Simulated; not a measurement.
A structure of TiS2 on TiS2 on TiS2 on TiS2 (TiS2 octahedral (1T); facing atoms over hollows or bridges) off equilibrium:

```yaml
crystal:
  lattice:
    - [3.37198, 0.00000, 0.00000]
    - [-1.68599, 2.92022, 0.00000]
    - [0.00000, 0.00000, 38.74000]
  atoms:
    - { symbol: S, position: [0.66667, 0.33333, 0.23232] }
    - { symbol: Ti, position: [0.00000, 0.00000, 0.26923] }
    - { symbol: S, position: [0.33333, 0.66667, 0.30614] }
    - { symbol: S, position: [0.00000, 0.00000, 0.38616] }
    - { symbol: Ti, position: [0.66667, 0.33333, 0.42308] }
    - { symbol: S, position: [0.33333, 0.66667, 0.45999] }
    - { symbol: S, position: [0.66667, 0.33333, 0.54001] }
    - { symbol: Ti, position: [0.00000, 0.00000, 0.57692] }
    - { symbol: S, position: [0.33333, 0.66667, 0.61384] }
    - { symbol: S, position: [0.00000, 0.00000, 0.69386] }
    - { symbol: Ti, position: [0.66667, 0.33333, 0.73077] }
    - { symbol: S, position: [0.33333, 0.66667, 0.76768] }
```

Computed with PBE+D3(BJ) (plane waves to 420 eV, PAW). No spin–orbit coupling; the runs are not spin-polarised. Its k-point mesh 15×15×1, Fermi–Dirac width 0.05 eV. A dipole correction is on.

Question: What forces act on the atoms (eV/Å, in the order given)?

Answer: 
| atom | Fx | Fy | Fz |
|---|---|---|---|
| S1 | 0.000 | 0.000 | 0.006 |
| Ti2 | 0.000 | 0.000 | 0.050 |
| S3 | 0.000 | 0.000 | 0.041 |
| S4 | 0.000 | 0.000 | -0.004 |
| Ti5 | 0.000 | 0.000 | -0.038 |
| S6 | 0.000 | 0.000 | 0.046 |
| S7 | 0.000 | 0.000 | -0.004 |
| Ti8 | 0.000 | 0.000 | -0.046 |
| S9 | 0.000 | 0.000 | 0.046 |
| S10 | 0.000 | 0.000 | -0.014 |
| Ti11 | 0.000 | 0.000 | -0.091 |
| S12 | 0.000 | 0.000 | 0.008 |
